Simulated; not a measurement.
Adsorption energy and surface dipole of F on the 1x1 (111) surface of fluorite (cut with top plane F), one in a 2x2 cell, started at the site 'over F at depth 1.6 Å', worked from the runs' numbers; total energies count from the potentials' own zero.

Host crystal: fluorite, with a band gap (PBE, scalar-relativistic without spin-orbit coupling).

Calculation: PBE (plane waves to 420 eV, PAW).

Set-up: 37 atoms, 8.0 Å thick at the start under the adsorbate (thin: gaps and levels are the slab's own); mesh 3x3x1; 0.01 eV smearing; dipole correction on; 16 atoms held, the rest relaxed; held to the start's symmetry, so lower structures may exist; spin-polarised, ending with 1.0 μB a cell, the one unpaired electron of an odd number, with partly filled levels at the Fermi level; orders that need a larger cell were not tried, no spin-orbit, no U, no dispersion correction. The slab shows no gap over 0.04 eV on its mesh. It is one chosen start, not shown to be the lowest state of the adsorbate.

```json
[
 {"quantity": "slab with the adsorbate", "value": "-42080.132 eV"},
 {"quantity": "clean slab, same cell and mesh", "value": "-41275.295 eV"},
 {"quantity": "reference, ½ F2(g)", "value": "-805.593 eV"},
 {"quantity": "area of the cell", "value": "52.59 Å²"},
 {"quantity": "change of the step from the bottom to the top vacuum level", "value": "0.539 eV"}
]
```

Problem. What is the adsorption energy against this reference?

Solution. E(slab + adsorbate) − E(slab) − E(reference) = 0.76 eV, so in this state the adsorbate is less stable than in the reference, at a coverage of 1.90 a nm².

Problem. What dipole does adsorption add to the slab along the outward normal (Helmholtz relation, ε₀ = 0.005526 e/(V·Å))?

Solution. p = −ε₀·A·ΔV = -0.157 e·Å = -0.75 D; its negative end points to the vacuum, which raises the vacuum level.
